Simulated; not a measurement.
WSe2 (2H layers), cell W32Se64, with the crystal as the starting point [in the run: it stayed crystalline; mean temperature 1156 K (target 1170 K); under uneven stress (diagonal components 1.4 GPa apart)]; MD at a mean temperature of 1156 K and a mean pressure of -0.3 GPa, 2.4 ps sampled (in preparation the cell's angles were held), k-points: Γ only, no spin polarisation or spin-orbit coupling.

Prepared at the same level. On the run's last frame a denser k-mesh moved the forces by 0.040 eV/Å rms, the static pressure by -0.39 GPa and the free energy by -21 meV/atom, which is about how far such values are converged. Warnings of the run: datasets by core, stress scf threshold loose, symmetry auto disabled.

Task: Give the first peak of g(W-W); first peak of g(Se-Se) at the level PBE + D3(BJ), large-core Se run with an electronic-structure code.

Result: 
| Property | Value |
|---|---|
| first peak of g(W-W) | 3.31 Å, height 8.7 |
| first peak of g(Se-Se) | 3.34 Å, height 4.0 |
